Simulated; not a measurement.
Here is the system:

```yaml
crystal:
  lattice:
    - [3.66097, 0.00000, 0.00000]
    - [-1.83048, 3.17049, 0.00000]
    - [0.00000, 0.00000, 5.83899]
  atoms:
    - { symbol: Zr, position: [0.00000, 0.00000, 0.00000] }
    - { symbol: Se, position: [0.66667, 0.33333, 0.72472] }
    - { symbol: Se, position: [0.33333, 0.66667, 0.27528] }
```

Calculation: PBEsol+D3BJ, rigid bands (plane waves, PAW, scalar-relativistic). Geometry: cell and atoms relaxed with PBEsol+d3bj.

Question: Is this a good metal at this level?

Answer: No. The valence and conduction bands overlap by about 0.4 eV, and few carriers conduct, as in a semimetal. N(E_F) = 0.34 states/eV a cell at 300 K and the Drude plasma energy along the best axis is 1.48 eV, against 9 to 13 eV for Cu, Ag and Al at such levels.

Real ZrSe2 is a semiconductor: the band overlap is a miss of this level, not a property of the material. Spin-orbit coupling is left out.

Formula and space group known from diffraction (Crystallography Open Database), not checked to be the room-temperature form: ZrSe2 (P-3m1).
